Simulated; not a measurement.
Output of an unnamed-code run (abridged):

```
WARN dft: RAYON_NUM_THREADS=1 ignored (pool sized by the plan → 1); use --threads N
Pseudopotentials: kind: paw
Pseudopotential: Be, paw, valence charge 2
Pseudopotential: Co, paw, valence charge 17
Crystal: 6 atoms, lattice volume = 47.971 Å³
Basis set: ecut = 420.4159175005146 eV, 941 PW (Γ)
Bands: 20, of which v1, the nominal top of the filled ones, is band 14 counted from 1 (13 counted from 0)
Symmetry: 24 space group operations
Space group: F-43m (ITA 216), of the structure as read, at distance tolerance 3.6e-5 Å
k-points: 29 of 512 (time reversal used)
PAW frozen core: Be, regenerated for the run's functional, and the local potential with it
PAW frozen core: Co, regenerated for the run's functional, and the local potential with it
Initial density: superposition of atomic densities (chi_scale 0.1, normalization cell, long waves kept (reshape's long-wave potential 0.00 eV rms))
Initial wavefunctions: pseudopotential atomic-orbital guess
Eigensolver: davidson
Functional: x = slater, c = lda
SCF iter   1: F=—  HF=-5506.025683 eV  |F-HF|=—  |Δ(HF+E_count)|=         —  Δρ=1.22e-1  dr2=7.55e0  ethr=3.10e-3  ⟨swp⟩=5.2  Hψ=2754  notcnv=0  defer=4
all-band conjugate gradients solve this SCF's bands
preconditioner: auto → Kerker (q_TF=auto, 2.479 Å⁻¹)
SCF iter   2: F=—  HF=-5505.417763 eV  |F-HF|=—  |Δ(HF+E_count)|=   6.08e-1  Δρ=4.68e-2  dr2=1.42e0  ethr=3.10e-3  ⟨swp⟩=2.0  Hψ=957  notcnv=0  defer=29
SCF iter   3: F=—  HF=-5505.210477 eV  |F-HF|=—  |Δ(HF+E_count)|=   2.07e-1  Δρ=4.95e-3  dr2=2.57e-2  ethr=3.10e-3  ⟨swp⟩=2.7  Hψ=953  notcnv=0  defer=29
SCF iter   4: F=—  HF=-5505.202183 eV  |F-HF|=—  |Δ(HF+E_count)|=   8.29e-3  Δρ=1.34e-3  dr2=9.16e-4  ethr=9.50e-5  ⟨swp⟩=1.1  Hψ=829  notcnv=0  defer=29
SCF iter   5: F=—  HF=-5505.202179 eV  |F-HF|=—  |Δ(HF+E_count)|=   3.51e-6  Δρ=1.21e-4  dr2=7.00e-6  ethr=3.39e-6  ⟨swp⟩=2.1  Hψ=689  notcnv=0  defer=29
SCF iter   6: F=—  HF=-5505.202184 eV  |F-HF|=—  |Δ(HF+E_count)|=   4.80e-6  Δρ=2.42e-5  dr2=3.20e-7  ethr=2.59e-8  ⟨swp⟩=2.0  Hψ=935  notcnv=0  defer=29
SCF iter   7: F=-5505.202184 eV  HF=-5505.202184 eV  |F-HF|=5.12e-8  |Δ(HF+E_count)|=   2.09e-7  Δρ=1.28e-5  dr2=8.20e-8  ethr=3.70e-10  ⟨swp⟩=8.8  Hψ=2568  notcnv=0
SCF 1 converged in 7 iterations: F = -5505.202184 eV  dr2 = 8.20e-8
SCF converged after 7 iterations
Free energy (F): -5505.202184 eV
Harris-Foulkes:  -5505.202184 eV  (|F-HF|=5.12e-8)
Internal energy: -5505.119845 eV  (E = F + TS)
E sigma→0 (E₀):  -5505.161014 eV
Entropy (-TS):   -0.082339 eV (-13.723 meV/atom)
Fermi energy:    9.618406 eV
--- Per-component energies (eV) ---
  E_band       = -326.435619
  E_kinetic    = 405.052935
  E_local      = -4010.795425  (includes V_loc(G=0)·N_el)
  E_nonlocal   = 459.331833
  E_hartree    = 1805.973365
  E_xc         = -195.246203
  E_vxc        = -225.477998  (∫ρ·V_xc dr)
  E_paw        = -1782.538203  (= ΣΔE_a)
  E_vpaw       = -566.470817  (= ΣTr[D̂ρ^β])
  E_aug_tail   = -0.000062  (compensation charges beyond the density's cutoff)
  E_ewald      = -2187.467772
  E_core_change = 0.569687  (= ΣΔE_core)
  E_smearing   = -0.082339  (= −TS)
  E_closure    = 0.000000  (closes the sum)
  Σ components = -5505.202184   (vs F -5505.202184, Δ=0.00e0)
--- Forces (eV/Å), atoms counted from 1 ---
  atom   1  Be    -0.00000000    -0.00000000    -0.00000000
  atom   2  Be    -0.02126536    -0.02126536     0.02126536
  atom   3  Be    -0.02126536     0.02126536    -0.02126536
  atom   4  Be     0.02126536     0.02126536     0.02126536
  atom   5  Be     0.02126536    -0.02126536    -0.02126536
  atom   6  Co     0.00000000     0.00000000     0.00000000
  max |Σ_I F_I| component: 3.12e-17 eV/Å
--- Stress (GPa, compression-positive) ---
       -7.111525      -0.000000      -0.000000
        0.000000      -7.111525       0.000000
       -0.000000       0.000000      -7.111525
  P = ⅓ Tr σ = -7.1115 GPa (-71.115 kbar)
  The stress holds the Pulay correction. Without it, at fixed plane waves, as pw.x and ABINIT print it: P = -7.1464 GPa
--- Band table (eV; the first three rows and the last of 29) ---
  k-point 0: bands = ["-83.8284", "-47.5336", "-47.5336", "-47.5336", "-0.2897", "6.5131", "6.6379", "6.6379", "6.6379", "7.8148", "7.8148", "10.4718", "10.4718", "10.4718", "13.4644", "13.4644", "13.4644", "14.3320", "14.8053", "14.8053"]
  k-point 1: bands = ["-83.8284", "-47.5337", "-47.5336", "-47.5336", "-0.1261", "5.9753", "6.6750", "6.6750", "6.7910", "7.8186", "7.8186", "9.8498", "10.3780", "10.3780", "13.0706", "13.0706", "13.8268", "15.0155", "15.1079", "15.1079"]
  k-point 2: bands = ["-83.8284", "-47.5339", "-47.5337", "-47.5337", "0.3606", "4.8828", "6.7575", "6.7575", "6.8052", "7.8812", "7.8812", "9.1679", "10.0147", "10.0147", "12.6294", "12.6294", "13.9670", "15.6932", "15.6932", "16.2041"]
  k-point 28: bands = ["-83.8284", "-47.5341", "-47.5340", "-47.5339", "3.4434", "3.6873", "4.1381", "4.1653", "7.8074", "8.2632", "8.3244", "8.5814", "8.9611", "10.1609", "10.8311", "14.0476", "14.2368", "17.6012", "18.6648", "19.5026"]
```

The structure:

```xyz
6
Lattice="0.0000 2.8839 2.8839 2.8839 0.0000 2.8839 2.8839 2.8839 0.0000" Properties=species:S:1:pos:R:3 pbc="T T T"
Be     1.4420     1.4420     1.4420
Be     2.1597     2.1597     3.6082
Be     2.1597     3.6082     2.1597
Be     3.6082     3.6082     3.6082
Be     3.6082     2.1597     2.1597
Co     0.0000     0.0000     0.0000
```

Q: What input produced this log?

A: Other spellings and defaults could give the same log, and not every line can be read from it. The input that was run (DFT, LDA (PW92), plane waves, PAW files made with PBE):

Unnamed-code input:
```yaml
crystal:
  lattice:
    - [0.00000000, 2.88392500, 2.88392500]
    - [2.88392500, 0.00000000, 2.88392500]
    - [2.88392500, 2.88392500, 0.00000000]
  atoms:
    - { symbol: Be, position: [0.25000000, 0.25000000, 0.25000000] }
    - { symbol: Be, position: [0.62557000, 0.62557000, 0.12329000] }
    - { symbol: Be, position: [0.62557000, 0.12329000, 0.62557000] }
    - { symbol: Be, position: [0.62557000, 0.62557000, 0.62557000] }
    - { symbol: Be, position: [0.12329000, 0.62557000, 0.62557000] }
    - { symbol: Co, position: [0.00000000, 0.00000000, 0.00000000] }
basis:
  ecutwfc: 30.9 Ry
kpoints:
  mp_grid:
    grid: [8, 8, 8]
hamiltonian:
  xc: lda
  pseudopotentials:
    paw: { folder: ./paw }
    kind: paw
scf:
  occupations:
    method: fermi_dirac
    width: 0.0073 Ry
output:
  forces: true
  eigenvalues: true
  stress: true
```

The starting cell comes from a database of computed structures (which also holds hypothetical and non-ambient phases and stackings), without a prior relaxation at this level. Spin polarisation is off. With a pressure of about -7 GPa the cell is away from its equilibrium volume at this level. The unnamed code's pressure includes its estimate of the finite-basis (Pulay) stress.

The unnamed code is a quantum-chemistry and plane-wave program.
